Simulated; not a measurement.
**(AlN)5/(ZnO)3 wurtzite (10-10) superlattice on GaN**

A (10-10) superlattice of 5 layers of AlN and 3 of ZnO (both in the wurtzite type), in-plane lattice that of GaN; the cell holds Al10N10Zn6O6. Offsets are the edge of ZnO less that of AlN.

Levels used, each named beside its values: PBE (plane waves to 420 eV, PAW); HSE06 (plane waves to 420 eV, PAW). Geometries and values that name no level are of the first. No spin–orbit coupling; PBE gaps are too small against experiment. Its k-point mesh 7×5×1, Fermi–Dirac width 0.01 eV. HSE06 ran on meshes of its own (6×4×4); its edges and gaps are taken over the mesh and over extra points off it, mostly where PBE has its edges.

- period = 21.89 Å
- in-plane lattice vector = 3.218 Å
- strain of bulk AlN held on this lattice, in plane and along the normal = +2.81 and +4.50 %, then -1.88 %
- strain of bulk ZnO held on this lattice, in plane and along the normal = -1.87 and -0.95 %, then +1.53 %
- PBE gap of the superlattice over the mesh and listed points off it = 1.63 eV
- valence offset, ZnO less AlN (PBE) = -0.15 eV
- conduction offset, ZnO less AlN (PBE) = -2.87 eV
- alignment (PBE) = type II (staggered)
- valence offset, ZnO less AlN (HSE06 edges on the PBE line-up) = -0.50 eV
- conduction offset, ZnO less AlN (HSE06 edges on the PBE line-up) = -2.85 eV
- alignment (HSE06 edges on the PBE line-up) = type II (staggered)

```yaml
crystal:
  lattice:
    - [3.21813, 0.00000, 0.00000]
    - [0.00000, 5.24372, 0.00000]
    - [0.00000, 0.00000, 21.89496]
  atoms:
    - { symbol: Al, position: [0.00000, 0.99774, 0.00013] }
    - { symbol: N, position: [0.00000, 0.36288, 0.00313] }
    - { symbol: Al, position: [0.50000, 0.49053, 0.03941] }
    - { symbol: N, position: [0.50000, 0.86601, 0.03713] }
    - { symbol: Al, position: [0.50000, 0.99103, 0.12020] }
    - { symbol: N, position: [0.50000, 0.36652, 0.12198] }
    - { symbol: Al, position: [0.00000, 0.49001, 0.16069] }
    - { symbol: N, position: [0.00000, 0.86647, 0.15913] }
    - { symbol: Al, position: [0.00000, 0.99049, 0.24163] }
    - { symbol: N, position: [0.00000, 0.36646, 0.24307] }
    - { symbol: Al, position: [0.50000, 0.49049, 0.28207] }
    - { symbol: N, position: [0.50000, 0.86646, 0.28063] }
    - { symbol: Al, position: [0.50000, 0.99001, 0.36300] }
    - { symbol: N, position: [0.50000, 0.36647, 0.36456] }
    - { symbol: Al, position: [0.00000, 0.49103, 0.40349] }
    - { symbol: N, position: [0.00000, 0.86652, 0.40171] }
    - { symbol: Al, position: [0.00000, 0.99053, 0.48429] }
    - { symbol: N, position: [0.00000, 0.36601, 0.48657] }
    - { symbol: Al, position: [0.50000, 0.49774, 0.52356] }
    - { symbol: N, position: [0.50000, 0.86288, 0.52056] }
    - { symbol: Zn, position: [0.50000, 0.99785, 0.60515] }
    - { symbol: O, position: [0.50000, 0.39621, 0.60399] }
    - { symbol: Zn, position: [0.00000, 0.51555, 0.65172] }
    - { symbol: O, position: [0.00000, 0.89692, 0.65474] }
    - { symbol: Zn, position: [0.00000, 0.01588, 0.74018] }
    - { symbol: O, position: [0.00000, 0.39744, 0.73741] }
    - { symbol: Zn, position: [0.50000, 0.51588, 0.78351] }
    - { symbol: O, position: [0.50000, 0.89744, 0.78628] }
    - { symbol: Zn, position: [0.50000, 0.01555, 0.87197] }
    - { symbol: O, position: [0.50000, 0.39692, 0.86895] }
    - { symbol: Zn, position: [0.00000, 0.49785, 0.91854] }
    - { symbol: O, position: [0.00000, 0.89621, 0.91970] }
```
